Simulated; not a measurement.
Base system: Cu in the fcc (Cu type) structure (space group Fm-3m, No. 225; a = 3.630 Å; relaxed with 0.1 eV smearing). Axes: x, y, z lie along the cube axes.

Calculations: PBE/PAW, spin-orbit coupling left out.

Strains are applied to the cell and any free atomic positions relax.

One change was made to it. Results:

| quantity | base | after |
|---|---|---|
| pressure (mean of the normal stresses, compression positive) | 0.0 GPa | 0.2 GPa |
| energy relative to the base (free energy F) | 0 meV/atom | +3.4 meV/atom |
| shortest interatomic distance | 2.567 Å | 2.523 Å |

Which of these changes matches the shifts?
A. tensor shear ε_xy = +2.00 %
B. tensor shear ε_xy = +1.14 %
C. tensor shear ε_xy = +1.71 %

C, tensor shear ε_xy = +1.71 %. For comparison, the energy relative to the base in the other runs: tensor shear ε_xy = +1.14 % gives +1.5 meV/atom; tensor shear ε_xy = +2.00 % gives +4.7 meV/atom.

Whether these cells are dynamically stable was not tested. The final runs are not spin-polarised.
